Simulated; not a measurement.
# KTaO3 with two functionals, O on a K site (antisite)

Take a 20-atom supercell of KTaO$_{3}$ in the cubic perovskite structure (space group Pm-3m, No. 221; a = 4.0244 Å) at its relaxed geometry as the base.

(Cell as relaxed with PBE.)

Levels (PAW): PBE (420 eV, scalar-relativistic without spin-orbit coupling); PBEsol (420 eV, no spin-orbit coupling).

Each level relaxes its own structure.

One thing is altered: a neutral O on a K site (antisite), atoms relaxed at fixed cell, starting from a slightly rattled geometry.

```tsv
quantity	PBE	PBEsol
gap of the supercell	0.89 eV	(withheld)
pressure	0.3 GPa	(withheld)
total moment of the cell	3.0 μB	(withheld)
```

Predict the PBEsol column.


- gap of the supercell, PBEsol: 0.88 eV
- pressure, PBEsol: -0.3 GPa
- total moment of the cell, PBEsol: 3.0 μB

PBE's gap of the supercell lies 0.01 eV above PBEsol's; PBE's pressure lies 0.54 GPa above PBEsol's; the two agree on the total moment of the cell. Neither level is exact; PBEsol is the comparison here, not a measurement.

Other magnetic orders, which the real material may have, were not ruled out. In so small a cell the defect repeats every few ångströms: this is an ordered compound, not a dilute defect. With Ta present, leaving out spin-orbit coupling can change the band edges.
